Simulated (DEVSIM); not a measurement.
Device: TiN/SiO2/n-Si capacitor, at 300 K.

| layer (left to right) | material | thickness (nm) | Nd (cm⁻³) |
|---|---|---|---|
| 1 | SiO2 | 14.0 | - |
| 2 | Si | 7400 | 6e15 |

Metal gate on the left, work function 4.7 eV. Fixed charge at the semiconductor interface 1.4e12 cm⁻² (in units of +e); no interface traps.

The device is made up for the run: typed textbook-type constants, with dimensions and the other settings drawn at random. Values at 300 K.

```csv
parameter,SiO2,Si
gap (eV),9,1.124
affinity (eV),0.9,4.05
permittivity,3.9,11.7
Nc (cm⁻³),-,2.86e19
Nv (cm⁻³),-,3.1e19
```

Model (solved in DEVSIM): 1D Poisson equation in equilibrium, Boltzmann statistics, complete ionisation; no quantum confinement or tunnelling. Metal contacts follow the ideal Schottky-Mott rule: no Fermi-level pinning, no interface dipoles.

The substrate doping was swept, all else fixed.

```csv
substrate doping (cm^-3),threshold voltage (band bending 2φF) (V),flat-band voltage (V),minimum of the low-frequency capacitance (μF/cm²)
3e14,-1.11,-0.56,0.00782
6e14,-1.14,-0.54,0.0107
1.2e15,-1.18,-0.52,0.0140
3e15,-1.25,-0.50,0.0208
6e15,-1.31,-0.48,0.0271
1.2e16,-1.40,-0.46,0.0359
```

From the first row to the last the threshold voltage (band bending 2φF) goes from -1.11 to -1.40. From the first row to the last the flat-band voltage goes from -0.56 to -0.46.
